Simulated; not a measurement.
This concerns the energy of one form of AlOF over another. The value is E(A) − E(B), in meV per atom.

A: AlOF (Amm2), 12 atoms in the cell; this is a cell whose start was taken from, or built on, an entry of a structure database, and that this text hasn't matched to a measured one, k-point mesh 8×8×6 on the run's own vectors.
```xyz
12
Lattice="0.0000 3.0855 3.1512 0.0000 -3.0855 3.1512 5.9052 0.0000 0.0000" Properties=species:S:1:pos:R:3 pbc="T T T"
Al     0.0000     0.0000     3.0281
Al     4.2801     0.0000     0.1092
F      4.6018     0.0000     4.4549
O      4.5040     0.0000     1.9151
F      0.0000     1.8959     3.1719
F      0.0000    -1.8959     3.1719
Al     2.9526     0.0000     2.8537
Al     1.6251     0.0000     0.1092
F      1.3033     0.0000     4.4549
O      1.4012     0.0000     1.9151
O      2.9526     1.8236     3.1637
O      2.9526    -1.8236     3.1637
```

B: AlOF (P1), 9 atoms in the cell; this is a structure built by hand that this text hasn't matched to a measured one, k-point mesh 8×8×6 on the run's own vectors.
```
CELL_PARAMETERS angstrom
      5.20397     0.01165    -0.04821
      2.60818     4.82961     0.03609
     -0.04956     0.08205     5.75459
ATOMIC_POSITIONS crystal
  Al 0.01716 0.47019 0.20951
  Al 0.46097 0.51974 0.80811
  Al 0.54071 0.99863 0.47755
  O  0.28577 0.14044 0.25210
  F  0.15545 0.61339 0.98338
  O  0.56761 0.24107 0.64773
  F  0.73055 0.47342 0.02138
  F  0.38185 0.83780 0.68278
  O  0.85992 0.70533 0.41745
```

Plane-wave PAW calculations with the program, its PAW set soft_1, cutoff 420 eV. The structures are at rest with PBE; other levels are single points on them. HSE06 runs on coarser k-point meshes, mended by the PBE difference between the two meshes. Neutral cells; Fermi-Dirac smearing of at most 0.05 eV in the solids, energies taken to zero width. The lattices are those relaxed with PBE, so at other levels the solids can be strained. A dispersion term (D3(BJ), or D4 for r2SCAN) was computed beside these levels and is taken off wherever the name lacks it. Space groups of crystals are read within 0.01 Å. Nuclei at rest; no vibrational terms. Cells are local rest points, mostly with their start's symmetry. No phonons were computed, so the higher form may be unstable once its symmetry is let go.

### Question
Estimate the value that HSE06 returns for this input.

### Answer
-152 meV/atom for A less B, so AlOF (Amm2) (A) lies lower.
